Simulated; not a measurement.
**A computed series for TiTe2: thickness series**

Take TiTe$_{2}$ in the CdI2 type structure (space group P-3m1, No. 164; a = 3.7840 Å, c = 6.6016 Å; layered, stacked along the Cartesian z axis) as the base.

Free-standing slabs (3 atom(s) a layer) normal to the stacking axis with 15 Å of vacuum; in-plane cell relaxed.

Method: r2SCAN+rVV10, spin-orbit coupling left out.

Candidates:
(a) 4 layers
(b) 2 layers
(c) 3 layers

Question: About how thick is each relaxed slab, measured between the outermost nuclei?

Answer: (b) 2 layers (10.12 Å), (c) 3 layers (16.80 Å), (a) 4 layers (23.45 Å)

No phonon test of stability was made. The final runs are not spin-polarised.
